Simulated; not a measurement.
```
CELL_PARAMETERS angstrom
      0.00976     4.31437     4.31059
      4.31437     0.00976     4.31059
      4.32413     4.32413     0.00000
ATOMIC_POSITIONS crystal
  Ti 0.00000 0.00000 0.97963
  Ti 0.00000 0.00000 0.52037
  Ti 0.01465 0.51465 0.98535
  Ti 0.98535 0.48535 0.51465
  Ti 0.51465 0.01465 0.98535
  Ti 0.48535 0.98535 0.51465
  Ti 0.50000 0.50000 0.97963
  Ti 0.50000 0.50000 0.52037
  O  0.25000 0.25000 0.25000
  O  0.25000 0.25000 0.75000
  O  0.25000 0.75000 0.25000
  C  0.25000 0.75000 0.75000
  O  0.75000 0.25000 0.25000
  C  0.75000 0.25000 0.75000
  O  0.75000 0.75000 0.25000
  O  0.75000 0.75000 0.75000
```

The mixing enthalpy is taken against the end members in the rock salt type (which need not be the stable form of TiO), relaxed in the same cell and mesh, with TiO held in the symmetric form, which may not be a minimum.

Method: PBE (plane waves to 420 eV, PAW). Scalar-relativistic, without spin–orbit coupling; the runs are not spin-polarised. Its k-point mesh 5×5×5, Fermi–Dirac width 0.05 eV.

### Question
Give the composition and order of this alloy cell, and its volume, bond lengths and mixing enthalpy.

### Answer
A 16-atom cell of Ti(C,O) started in the rock salt structure, site fractions C 0.250, O 0.750, short-range order -0.11 in the first shell of the mixed sites (0 is random, a negative value favours unlike neighbours), space group Cmmm at the end, an ordered arrangement that its symmetry holds.
```
Item                                                                                               Value
----------------------------------------------------------  --------------------------------------------
volume per atom                                                                                 10.03 Å³
O–Ti bonds                                                  2.193 Å on average, from 2.159 to 2.282 (36)
C–Ti bonds                                                  2.057 Å on average, from 2.029 to 2.071 (12)
mixing enthalpy per site of the mixed sublattice                                                -302 meV
departure of the mean lattice parameter from Vegard's line                                        +0.4 %
```
